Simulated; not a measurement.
# A computed series for ZnCu2GeS4: element substitutions

The parent structure is ZnCu₂GeS₄ (space group I-4, No. 82; a = 5.360 Å, c = 10.650 Å).

Each row replaces one element on all its sites; cell and atoms are relaxed.

Calculations: PBE (PAW, no spin-orbit coupling).

| case | band gap | density | c/a ratio |
|---|---|---|---|
| base | 0.47 eV | 4.27 g/cm³ | 1.987 |
| Cu → Mn | ? | 3.55 g/cm³ | ? |
| S → O | zero | 5.54 g/cm³ | ? |
| Ge → Sn | zero | ? | 2.000 |

Complete the table.


- Cu → Mn, band gap: 0.82 eV
- Cu → Mn, c/a ratio: 1.972
- S → O, c/a ratio: 1.913
- Ge → Sn, density: 4.46 g/cm³

Stability against distortions was not tested. ZnCu2GeO4 and Mn2ZnGeS4 are hypothetical phases here, built by substitution. Mn2ZnGeS4 is antiferromagnetic in this run, with opposite moments of about 3.8 μB on its two Mn sites. No Hubbard U is applied and the magnetic state is the run's own (ZnCu2GeO4 not spin-polarised); other magnetic orders, which need larger cells, were not tried and can change the gap. The gap of Mn2ZnGeS4 joins edges of opposite spin (a spin-flip gap). Spin-polarised in the final run: Mn2ZnGeS4; the other runs are not. Gaps under 0.05 eV, about the width of the smearing, are given as zero. A zero or small gap of ZnCu2GeO4 and ZnCu2SnS4 can be the functional's error rather than a property of the material.
